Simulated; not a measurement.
Ti vacancy + Si vacancy in TiSi2 (Fddd). Method: PBE, PAW (plane waves to 420 eV).

The input as run:

Input:
```yaml
crystal:
  lattice:
    - [9.61012558, 0.0, 0.0]
    - [0.0, 8.26450448, 0.0]
    - [0.0, 0.0, 8.56652478]
  atoms:
    - { symbol: Ti, position: [0.0, 0.5, 0.0] }
    - { symbol: Ti, position: [0.125, 0.25, 0.75] }
    - { symbol: Ti, position: [0.125, 0.75, 0.25] }
    - { symbol: Ti, position: [0.25, 0.0, 0.0] }
    - { symbol: Ti, position: [0.25, 0.5, 0.5] }
    - { symbol: Ti, position: [0.375, 0.25, 0.25] }
    - { symbol: Ti, position: [0.375, 0.75, 0.75] }
    - { symbol: Si, position: [0.0, 0.1630688, 0.0] }
    - { symbol: Si, position: [0.0, 0.3369312, 0.5] }
    - { symbol: Si, position: [0.0, 0.6630688, 0.5] }
    - { symbol: Si, position: [0.0, 0.8369312, 0.0] }
    - { symbol: Si, position: [0.125, 0.0869312, 0.25] }
    - { symbol: Si, position: [0.125, 0.4130688, 0.25] }
    - { symbol: Si, position: [0.125, 0.5869312, 0.75] }
    - { symbol: Si, position: [0.125, 0.9130688, 0.75] }
    - { symbol: Si, position: [0.25, 0.3369312, 0.0] }
    - { symbol: Si, position: [0.25, 0.6630688, 0.0] }
    - { symbol: Si, position: [0.25, 0.8369312, 0.5] }
    - { symbol: Si, position: [0.375, 0.0869312, 0.75] }
    - { symbol: Si, position: [0.375, 0.4130688, 0.75] }
    - { symbol: Si, position: [0.375, 0.5869312, 0.25] }
    - { symbol: Si, position: [0.375, 0.9130688, 0.25] }
    - { symbol: Ti, position: [0.5, 0.0, 0.5] }
    - { symbol: Ti, position: [0.5, 0.5, 0.0] }
    - { symbol: Ti, position: [0.625, 0.25, 0.75] }
    - { symbol: Ti, position: [0.625, 0.75, 0.25] }
    - { symbol: Ti, position: [0.75, 0.0, 0.0] }
    - { symbol: Ti, position: [0.75, 0.5, 0.5] }
    - { symbol: Ti, position: [0.875, 0.25, 0.25] }
    - { symbol: Ti, position: [0.875, 0.75, 0.75] }
    - { symbol: Si, position: [0.5, 0.1630688, 0.0] }
    - { symbol: Si, position: [0.5, 0.3369312, 0.5] }
    - { symbol: Si, position: [0.5, 0.6630688, 0.5] }
    - { symbol: Si, position: [0.5, 0.8369312, 0.0] }
    - { symbol: Si, position: [0.625, 0.0869312, 0.25] }
    - { symbol: Si, position: [0.625, 0.4130688, 0.25] }
    - { symbol: Si, position: [0.625, 0.5869312, 0.75] }
    - { symbol: Si, position: [0.625, 0.9130688, 0.75] }
    - { symbol: Si, position: [0.75, 0.1630688, 0.5] }
    - { symbol: Si, position: [0.75, 0.3369312, 0.0] }
    - { symbol: Si, position: [0.75, 0.6630688, 0.0] }
    - { symbol: Si, position: [0.75, 0.8369312, 0.5] }
    - { symbol: Si, position: [0.875, 0.0869312, 0.75] }
    - { symbol: Si, position: [0.875, 0.4130688, 0.75] }
    - { symbol: Si, position: [0.875, 0.5869312, 0.25] }
    - { symbol: Si, position: [0.875, 0.9130688, 0.25] }
  host:
    repeats: [2, 1, 1]
    atoms:
      - { symbol: Ti, position: [0.0, 0.0, 0.5] }
      - { symbol: Ti, position: [0.0, 0.5, 0.0] }
      - { symbol: Ti, position: [0.25, 0.25, 0.75] }
      - { symbol: Ti, position: [0.25, 0.75, 0.25] }
      - { symbol: Ti, position: [0.5, 0.0, 0.0] }
      - { symbol: Ti, position: [0.5, 0.5, 0.5] }
      - { symbol: Ti, position: [0.75, 0.25, 0.25] }
      - { symbol: Ti, position: [0.75, 0.75, 0.75] }
      - { symbol: Si, position: [0.0, 0.1630688, 0.0] }
      - { symbol: Si, position: [0.0, 0.3369312, 0.5] }
      - { symbol: Si, position: [0.0, 0.6630688, 0.5] }
      - { symbol: Si, position: [0.0, 0.8369312, 0.0] }
      - { symbol: Si, position: [0.25, 0.0869312, 0.25] }
      - { symbol: Si, position: [0.25, 0.4130688, 0.25] }
      - { symbol: Si, position: [0.25, 0.5869312, 0.75] }
      - { symbol: Si, position: [0.25, 0.9130688, 0.75] }
      - { symbol: Si, position: [0.5, 0.1630688, 0.5] }
      - { symbol: Si, position: [0.5, 0.3369312, 0.0] }
      - { symbol: Si, position: [0.5, 0.6630688, 0.0] }
      - { symbol: Si, position: [0.5, 0.8369312, 0.5] }
      - { symbol: Si, position: [0.75, 0.0869312, 0.75] }
      - { symbol: Si, position: [0.75, 0.4130688, 0.75] }
      - { symbol: Si, position: [0.75, 0.5869312, 0.25] }
      - { symbol: Si, position: [0.75, 0.9130688, 0.25] }
basis:
  ecutwfc: 420
  ecutrho_ratio: 4
  xc_grid: 2
kpoints:
  mp_grid: { grid: [4, 5, 4], shift: [0.5, 0.0, 0.5] }
hamiltonian:
  xc: pbe
  dispersion: none
  pseudopotentials: { kind: paw }
scf:
  n_extra_bands: 40
  occupations: { method: fermi_dirac, width: 0.05 }
relax:
  f_tol: 0.02
  max_steps: 90
checkpoint:
  write: qp0m0.run
  write_every: 1000
output:
  forces: true
```

Log, shortened and rounded:

```
Relaxation: its limit of steps is 90 (relax.max_steps)
WARN dft: RAYON_NUM_THREADS=4 ignored (pool sized by the plan → 4); use --threads N
Pseudopotentials: kind: paw
Pseudopotential: Ti, paw, valence charge 12
Pseudopotential: Si, paw, valence charge 4
Functional definition: PBE
Crystal: 46 atoms, lattice volume = 680.378 Å³
Basis set: ecut = 420 eV, 13295 PW (Γ), exchange–correlation on 144×120×120 points (8 copies of the dense FFT grid, shifted against one another)
Bands: 192, of which v1, the nominal top of the filled ones, is band 152 counted from 1 (151 counted from 0)
Symmetry: 1 space group operations
Space group: P1 (ITA 1), of the structure as read, at distance tolerance 8.8e-5 Å
k-points: 40 of 80 (time reversal used)
Initial density: superposition of atomic densities (neutral atoms: chi_scale 0, normalization atom), corrected by the library's trained network
Initial wavefunctions: pseudopotential atomic-orbital guess
Eigensolver: davidson
Functional: x = pbe(κ = 0.804, μ = 0.219515), c = pbe(β = 0.066725)
SCF iter   1: F=—  HF=-57225.750192 eV  |F-HF|=—  |Δ(HF+E_count)|=         —  Δρ=4.99e-3  dr2=3.77e-1  ethr=1.77e-3  ⟨swp⟩=6.2  Hψ=33566  notcnv=0  defer=281
all-band conjugate gradients solve this SCF's bands
preconditioner: auto → Kerker (q_TF=auto, 2.385 Å⁻¹)
SCF iter   2: F=—  HF=-57225.726184 eV  |F-HF|=—  |Δ(HF+E_count)|=   2.40e-2  Δρ=2.53e-3  dr2=1.05e-1  ethr=1.24e-4  ⟨swp⟩=2.0  Hψ=10592  notcnv=0  defer=743
SCF iter   3: F=—  HF=-57225.717860 eV  |F-HF|=—  |Δ(HF+E_count)|=   8.32e-3  Δρ=7.20e-4  dr2=7.07e-3  ethr=3.44e-5  ⟨swp⟩=2.1  Hψ=9292  notcnv=0  defer=743
SCF iter   4: F=—  HF=-57225.716253 eV  |F-HF|=—  |Δ(HF+E_count)|=   1.61e-3  Δρ=1.99e-4  dr2=7.57e-4  ethr=2.33e-6  ⟨swp⟩=2.0  Hψ=10332  notcnv=0  defer=743
SCF iter   5: F=—  HF=-57225.716192 eV  |F-HF|=—  |Δ(HF+E_count)|=   6.11e-5  Δρ=7.66e-5  dr2=1.09e-4  ethr=2.49e-7  ⟨swp⟩=2.0  Hψ=9258  notcnv=0  defer=758
SCF iter   6: F=—  HF=-57225.716190 eV  |F-HF|=—  |Δ(HF+E_count)|=   2.33e-6  Δρ=2.66e-5  dr2=1.12e-5  ethr=3.59e-8  ⟨swp⟩=2.0  Hψ=9270  notcnv=0  defer=761
SCF iter   7: F=-57225.716190 eV  HF=-57225.716190 eV  |F-HF|=2.14e-7  |Δ(HF+E_count)|=   8.46e-7  Δρ=7.95e-6  dr2=8.40e-7  ethr=3.29e-9  ⟨swp⟩=4.0  Hψ=23435  notcnv=0
SCF 1 converged in 7 iterations: F = -57225.716190 eV  dr2 = 8.40e-7
relax step   1: F+E_penalty+E_count = -57225.71619017 eV  Δ(F+E_penalty+E_count) = +0.000e0 eV  max|allowed force component| = 5.148e-1 eV/Å  Δτ_max = 0.0000 Å  (7 SCF iters, dr2 threshold 1.00e-5 eV, accepted)
relax step   2: F+E_penalty+E_count = -57225.95795460 eV  Δ(F+E_penalty+E_count) = -2.418e-1 eV  max|allowed force component| = 2.526e-1 eV/Å  Δτ_max = 0.1092 Å  (6 SCF iters, dr2 threshold 1.66e-5 eV, accepted)
relax step   3: F+E_penalty+E_count = -57226.00774209 eV  Δ(F+E_penalty+E_count) = -4.979e-2 eV  max|allowed force component| = 8.677e-2 eV/Å  Δτ_max = 0.0506 Å  (6 SCF iters, dr2 threshold 3.99e-6 eV, accepted)
relax step   4: F+E_penalty+E_count = -57226.00147050 eV  Δ(F+E_penalty+E_count) = +6.272e-3 eV  max|allowed force component| = 1.499e-1 eV/Å  Δτ_max = 0.0714 Å  (7 SCF iters, dr2 threshold 8.88e-7 eV, rejected (line search))
relax step   5: F+E_penalty+E_count = -57226.01541455 eV  Δ(F+E_penalty+E_count) = -7.672e-3 eV  max|allowed force component| = 1.900e-2 eV/Å  Δτ_max = 0.0326 Å  (7 SCF iters, accepted)
SCF converged after 7 iterations
Free energy (F): -57226.015415 eV
Harris-Foulkes:  -57226.015415 eV  (|F-HF|=1.67e-8)
Internal energy: -57225.839261 eV  (E = F + TS)
E sigma→0 (E₀):  -57225.927338 eV
Entropy (-TS):   -0.176154 eV (-3.829 meV/atom)
Fermi energy:    11.718524 eV
--- Per-component energies (eV) ---
  E_band       = -1842.228365
  E_kinetic    = 5405.869353
  E_local      = -16511.492676  (includes V_loc(G=0)·N_el)
  E_nonlocal   = 902.166860
  E_hartree    = 7169.796777
  E_xc         = -3218.313121
  E_vxc        = -3340.474524  (∫ρ·V_xc dr)
  E_paw        = -31605.411718  (= ΣΔE_a)
  E_vpaw       = -2637.891805  (= ΣTr[D̂ρ^β])
  E_aug_tail   = 0.001962  (compensation charges beyond the density's cutoff)
  E_ewald      = -19368.456697
  E_smearing   = -0.176154  (= −TS)
  E_closure    = -0.000000  (closes the sum)
  Σ components = -57226.015415   (vs F -57226.015415, Δ=0.00e0)
  [band-id]    e_kinetic+e_local+e_nonlocal+2·e_hartree+e_vxc+e_vpaw+e_augmentation_tail = -1842.227277   (vs E_band -1842.228365, Δ=1.09e-3)
--- Forces (eV/Å), atoms counted from 1 ---
  atom   1  Ti     0.01213717    -0.00580827     0.00533616
  atom   2  Ti    -0.00550884     0.00720264    -0.00666207
  atom   3  Ti    -0.00177070     0.00315549    -0.00987618
  atom   4  Ti     0.00687984     0.00341726     0.00401843
  atom   5  Ti     0.00975676    -0.00516737    -0.00178679
  atom   6  Ti    -0.01151593     0.00833234     0.00325706
  atom   7  Ti     0.00534200    -0.00580888     0.00226516
  atom   8  Si     0.00156005    -0.00276500    -0.00248558
  atom   9  Si     0.00853628    -0.00503476    -0.00639306
  atom  10  Si    -0.01262953    -0.00602484    -0.00196630
  atom  11  Si    -0.00262236     0.00003699    -0.00057002
  atom  12  Si     0.00524773     0.00153930     0.00361877
  atom  13  Si     0.01309909    -0.01249202     0.00017235
  atom  14  Si     0.00677516     0.00380675    -0.00108268
  atom  15  Si     0.00190902     0.00175881    -0.01022722
  atom  16  Si     0.00082541    -0.00773208     0.00545059
  atom  17  Si    -0.00229979    -0.00016438    -0.00429105
  atom  18  Si     0.00125728     0.01084220     0.01899561
  atom  19  Si     0.00132062    -0.01092695    -0.01430066
  atom  20  Si    -0.00007740    -0.00598375    -0.01220055
  atom  21  Si     0.00351237     0.00459519    -0.00340342
  atom  22  Si     0.00163026     0.00600039     0.00175861
  atom  23  Ti     0.00172813     0.00081015     0.01051147
  atom  24  Ti    -0.00071001     0.00291241    -0.00777031
  atom  25  Ti     0.00526258     0.00813328     0.00369228
  atom  26  Ti     0.00246369     0.01020828     0.00697220
  atom  27  Ti    -0.01089369     0.00259438     0.00213486
  atom  28  Ti    -0.00739890    -0.00299023    -0.00419054
  atom  29  Ti     0.00259124    -0.00722589     0.01138848
  atom  30  Ti     0.00033100     0.01308595     0.00072445
  atom  31  Si    -0.00487547    -0.00089793     0.00153870
  atom  32  Si    -0.00975616    -0.00091666    -0.00555289
  atom  33  Si    -0.00563758     0.00035020     0.00330148
  atom  34  Si     0.00978224    -0.00708390    -0.00623664
  atom  35  Si     0.00623390    -0.00620290     0.00019381
  atom  36  Si     0.00236430    -0.00457984     0.00243817
  atom  37  Si    -0.00783944     0.00267851    -0.00448287
  atom  38  Si    -0.00772100     0.00470297     0.00257315
  atom  39  Si     0.00213392    -0.00389448     0.00661346
  atom  40  Si    -0.00646465    -0.00755933     0.01073087
  atom  41  Si    -0.00537944     0.00221306    -0.00152451
  atom  42  Si     0.00994020    -0.00372704    -0.01359199
  atom  43  Si    -0.00822166     0.00077876    -0.01452552
  atom  44  Si    -0.00940871     0.01106471     0.00036772
  atom  45  Si     0.00379439     0.00155283     0.01284775
  atom  46  Si    -0.00570806     0.00116181     0.01218233
  max |Σ_I F_I| component: 5.18e-5 eV/Å
--- Band table ---
  band table: none
--- Relaxed structure (5 steps of the walk, 4 accepted, 0 SCFs on fresh bases) ---
  F+E_penalty+E_count = -57226.01541455 eV   max|allowed force component| = 1.900e-2 eV/Å
  atoms:
    - { symbol: Ti, position: [0.000847, 0.498945, 0.001432] }
    - { symbol: Ti, position: [0.128883, 0.248734, 0.747681] }
    - { symbol: Ti, position: [0.126370, 0.747613, 0.249341] }
    - { symbol: Ti, position: [0.247981, -0.002047, -0.000715] }
    - { symbol: Ti, position: [0.249101, 0.504563, 0.499938] }
    - { symbol: Ti, position: [0.372169, 0.245071, 0.251415] }
    - { symbol: Ti, position: [0.371878, 0.755054, 0.747600] }
    - { symbol: Si, position: [0.000784, 0.159019, -0.002752] }
    - { symbol: Si, position: [0.002405, 0.343871, 0.499462] }
    - { symbol: Si, position: [-6.40643e-05, 0.661957, 0.500592] }
    - { symbol: Si, position: [-0.001092, 0.839427, 0.002160] }
    - { symbol: Si, position: [0.116650, 0.084067, 0.252326] }
    - { symbol: Si, position: [0.127697, 0.401515, 0.253210] }
    - { symbol: Si, position: [0.124264, 0.590416, 0.750121] }
    - { symbol: Si, position: [0.115212, 0.914846, 0.745017] }
    - { symbol: Si, position: [0.250366, 0.334119, 0.000492] }
    - { symbol: Si, position: [0.250124, 0.663320, -0.000964] }
    - { symbol: Si, position: [0.246682, 0.852022, 0.498030] }
    - { symbol: Si, position: [0.374595, 0.091045, 0.750567] }
    - { symbol: Si, position: [0.373605, 0.409320, 0.747057] }
    - { symbol: Si, position: [0.375027, 0.587700, 0.250891] }
    - { symbol: Si, position: [0.370929, 0.917523, 0.252689] }
    - { symbol: Ti, position: [0.501697, 0.000798, 0.500132] }
    - { symbol: Ti, position: [0.499026, 0.499388, -0.000108] }
    - { symbol: Ti, position: [0.628932, 0.247157, 0.748354] }
    - { symbol: Ti, position: [0.627427, 0.753546, 0.252510] }
    - { symbol: Ti, position: [0.752487, -7.43531e-05, -0.000445] }
    - { symbol: Ti, position: [0.750133, 0.498890, 0.500504] }
    - { symbol: Ti, position: [0.874501, 0.254341, 0.246601] }
    - { symbol: Ti, position: [0.873160, 0.744393, 0.753856] }
    - { symbol: Si, position: [0.498952, 0.160968, -0.000938] }
    - { symbol: Si, position: [0.493940, 0.331543, 0.501612] }
    - { symbol: Si, position: [0.498819, 0.664458, 0.499838] }
    - { symbol: Si, position: [0.500145, 0.837191, 0.000694] }
    - { symbol: Si, position: [0.626494, 0.086959, 0.248955] }
    - { symbol: Si, position: [0.622992, 0.413746, 0.252110] }
    - { symbol: Si, position: [0.624882, 0.586285, 0.749579] }
    - { symbol: Si, position: [0.626036, 0.912839, 0.750811] }
    - { symbol: Si, position: [0.751608, 0.165085, 0.496719] }
    - { symbol: Si, position: [0.749905, 0.335029, -0.001796] }
    - { symbol: Si, position: [0.749586, 0.664615, 0.003253] }
    - { symbol: Si, position: [0.752834, 0.834489, 0.503052] }
    - { symbol: Si, position: [0.886008, 0.076986, 0.737507] }
    - { symbol: Si, position: [0.876638, 0.407671, 0.750278] }
    - { symbol: Si, position: [0.875378, 0.589939, 0.251387] }
    - { symbol: Si, position: [0.884003, 0.922587, 0.259943] }
```
